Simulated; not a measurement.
A self-consistent single point of a (001) slab of Tl (cut from a parent of space group no. 194; 4 atoms in the cell) with the unnamed code

Method of the run: PBE (plane waves, PAW; the unnamed code).

Input as run:

Unnamed-code input:
```yaml
# Tl
crystal:
  lattice:
    - [3.44962000, 0.00000000, 0.00000000]
    - [-1.72481000, 2.98745900, 0.00000000]
    - [0.00000000, 0.00000000, 22.25520900]
  atoms:
    - { symbol: Tl, position: [0.66666700, 0.33333300, 0.43817600] }
    - { symbol: Tl, position: [0.33333300, 0.66666700, 0.31453300] }
    - { symbol: Tl, position: [0.66666700, 0.33333300, 0.68546700] }
    - { symbol: Tl, position: [0.33333300, 0.66666700, 0.56182400] }
basis:
  ecutwfc: 30.9 Ry
kpoints:
  mp_grid: { grid: [10, 10, 1] }
hamiltonian:
  xc: pbe
  pseudopotentials: { kind: paw }
scf:
  occupations: { method: gaussian, width: 0.0073 Ry }
output:
  forces: true
  eigenvalues: true
  stress: true
```

Log, with long lists cut:

```
WARN the atoms were moved onto the symmetric positions of the space group found under crystal.symmetry.tolerance 1.0e-5 (fractional …
WARN dft: RAYON_NUM_THREADS=1 ignored (pool sized by the plan → 1); use --threads N
Pseudopotentials: kind: paw
Pseudopotential: Tl, paw, valence charge 13
Crystal: 4 atoms, lattice volume = 229.353 Å³
Basis set: ecut = 420.4159175005146 eV, 4443 PW (Γ), exchange–correlation on 48×48×300 points (8 copies of the dense FFT grid, shifted against one another)
Bands: 32, of which v1, the nominal top of the filled ones, is band 26 counted from 1 (25 counted from 0)
Symmetry: 12 space group operations
Space group: P-3m1 (ITA 164), of the structure as read, at distance tolerance 6.1e-5 Å
k-points: 14 of 100
Initial density: superposition of atomic densities (neutral atoms: chi_scale 0, normalization atom), corrected by the library's trained network
Initial wavefunctions: pseudopotential atomic-orbital guess
Eigensolver: davidson
Functional: x = pbe(κ = 0.804, μ = 0.2195149727645171), c = pbe(β = 0.06672455060314922)
SCF iter   1: F=—  HF=-45776.220724 eV  |F-HF|=—  |Δ(HF+E_count)|=         —  Δρ=1.34e-3  dr2=2.60e-2  ethr=1.77e-3  ⟨swp⟩=6.6  Hψ=1946  notcnv=0
all-band conjugate gradients solve this SCF's bands
preconditioner: auto → LDOS
SCF iter   2: F=—  HF=-45776.215363 eV  |F-HF|=—  |Δ(HF+E_count)|=   5.36e-3  Δρ=8.32e-4  dr2=2.33e-3  ethr=5.00e-5  ⟨swp⟩=2.3  Hψ=957  notcnv=0  defer=5
SCF iter   3: F=—  HF=-45776.215455 eV  |F-HF|=—  |Δ(HF+E_count)|=   9.26e-5  Δρ=5.64e-4  dr2=2.07e-3  ethr=4.48e-6  ⟨swp⟩=2.0  Hψ=833  notcnv=0  defer=5
SCF iter   4: F=—  HF=-45776.215035 eV  |F-HF|=—  |Δ(HF+E_count)|=   4.21e-4  Δρ=1.23e-4  dr2=1.63e-4  ethr=3.98e-6  ⟨swp⟩=3.0  Hψ=807  notcnv=0  defer=5
SCF iter   5: F=—  HF=-45776.215009 eV  |F-HF|=—  |Δ(HF+E_count)|=   2.56e-5  Δρ=4.20e-5  dr2=1.17e-5  ethr=3.14e-7  ⟨swp⟩=3.0  Hψ=811  notcnv=0  defer=5
SCF iter   6: F=—  HF=-45776.214926 eV  |F-HF|=—  |Δ(HF+E_count)|=   8.31e-5  Δρ=9.33e-6  dr2=3.87e-7  ethr=2.25e-8  ⟨swp⟩=2.0  Hψ=801  notcnv=0  defer=5
SCF iter   7: F=-45776.214926 eV  HF=-45776.214926 eV  |F-HF|=6.24e-9  |Δ(HF+E_count)|=   1.07e-7  Δρ=1.79e-6  dr2=1.03e-8  ethr=1.92e-10  ⟨swp⟩=9.6  Hψ=2086  notcnv=0
SCF 1 converged in 7 iterations: F = -45776.214926 eV  dr2 = 1.03e-8
SCF converged after 7 iterations
Free energy (F): -45776.214926 eV
Harris-Foulkes:  -45776.214926 eV  (|F-HF|=6.24e-9)
Internal energy: -45776.200420 eV  (E = F + TS)
E sigma→0 (E₀):  -45776.207673 eV
Entropy (-TS):   -0.014506 eV (-3.626 meV/atom)
Fermi energy:    3.607515 eV
--- Per-component energies (eV) ---
  E_band       = -328.807254
  E_kinetic    = 1334.395480
  E_local      = -26990.169233  (includes V_loc(G=0)·N_el)
  E_nonlocal   = 1268.526579
  E_hartree    = 12858.603521
  E_xc         = -922.773338
  E_vxc        = -568.284848  (∫ρ·V_xc dr)
  E_paw        = -40656.292995  (= ΣΔE_a)
  E_vpaw       = -1090.471092  (= ΣTr[D̂ρ^β])
  E_aug_tail   = 0.000135  (compensation charges beyond the density's cutoff)
  E_ewald      = 7331.509430
  E_smearing   = -0.014506  (= −TS)
  E_closure    = -0.000000  (closes the sum)
  Σ components = -45776.214926   (vs F -45776.214926, Δ=0.00e0)
--- Forces (eV/Å), atoms counted from 1 ---
  atom   1  Tl     0.00000000    -0.00000000     0.10090147
  atom   2  Tl    -0.00000000     0.00000000    -0.15980033
  atom   3  Tl     0.00000000     0.00000000     0.15980033
  atom   4  Tl     0.00000000     0.00000000    -0.10090147
  max |Σ_I F_I| component: 9.25e-18 eV/Å
--- Stress (GPa, compression-positive) ---
        1.146558       0.000000       0.000000
        0.000000       1.146558      -0.000000
        0.000000       0.000000       0.727370
  P = ⅓ Tr σ = 1.0068 GPa (10.068 kbar)
  The stress holds the Pulay correction. Without it, at fixed plane waves, as pw.x and ABINIT print it: P = 0.9841 GPa
--- Band table (eV; the first three rows and the last of 14) ---
  k-point 0: bands = ["-8.3438", "-8.2864", "-8.2034", "-8.1432", "-8.1432", "-8.1402", "-8.1322", "-8.1322", "-8.0888", "-8.0888", "-8.0766", "-8.0766", "-7.9430", "-7.9430", "-7.8513", "-7.8513", "-7.7496", "-7.7496", "-7.6726", "-7.6726", [...]
  k-point 1: bands = ["-8.3141", "-8.2621", "-8.1866", "-8.1597", "-8.1403", "-8.1331", "-8.1071", "-8.0978", "-8.0876", "-8.0705", "-8.0487", "-8.0421", "-7.9639", "-7.9487", "-7.8731", "-7.8552", "-7.7835", "-7.7495", "-7.7131", "-7.6673", [...]
  k-point 2: bands = ["-8.3135", "-8.2669", "-8.2031", "-8.1597", "-8.1445", "-8.1083", "-8.1027", "-8.0537", "-8.0348", "-8.0279", "-8.0026", "-7.9671", "-7.9399", "-7.9000", "-7.8818", "-7.8477", "-7.8239", "-7.7918", "-7.7470", "-7.6562", [...]
  k-point 13: bands = ["-8.3285", "-8.2573", "-8.2530", "-8.1744", "-8.1478", "-8.1428", "-8.0458", "-8.0408", "-7.9960", "-7.9830", "-7.9312", "-7.8958", "-7.8755", "-7.8657", "-7.8636", "-7.7594", "-7.7453", "-7.7107", "-7.6573", "-7.6327", [...]
```

The run converged in 7 iterations.

The starting cell has typed, rounded lattice constants, without a prior relaxation at this level. The slab is cut from that crystal, and its faces are unrelaxed. Its lattice was rescaled by up to half a per cent. Spin-orbit coupling is off.
